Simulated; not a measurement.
Band gap of ZnO (model structure, from the litharge type, P4/nmm, No. 129) at several levels of theory

No measured value is used here.

```json
[
 {"level (code)": "LDA", "value (eV)": "0.00"},
 {"level (code)": "PBE", "value (eV)": "0.00"},
 {"level (code)": "PBEsol", "value (eV)": "0.00"},
 {"level (code)": "r²SCAN", "value (eV)": "0.00"},
 {"level (code)": "HSE06", "value (eV)": "?"}
]
```

**Question.** Fill in the missing entries.

**Answer.** 
- HSE06, value (eV): 1.10 (indirect)

Computed values are for a static lattice. A gap of zero means that the bands touch or overlap; how far they overlap is not shown.  HSE06: PBE has no gap here, and a hybrid on a coarse mesh can open a false one. Values are at the PBE-D3(BJ) cell. Cutoffs and k meshes differ between the levels. The program's density-functional and Hartree–Fock values are scalar-relativistic unless marked +SOC, with PAW data made under PBE.

A model structure was made by putting elements into a prototype or built by hand; it is no filed structure, need not be a known phase, and can be a saddle point held by its symmetry.
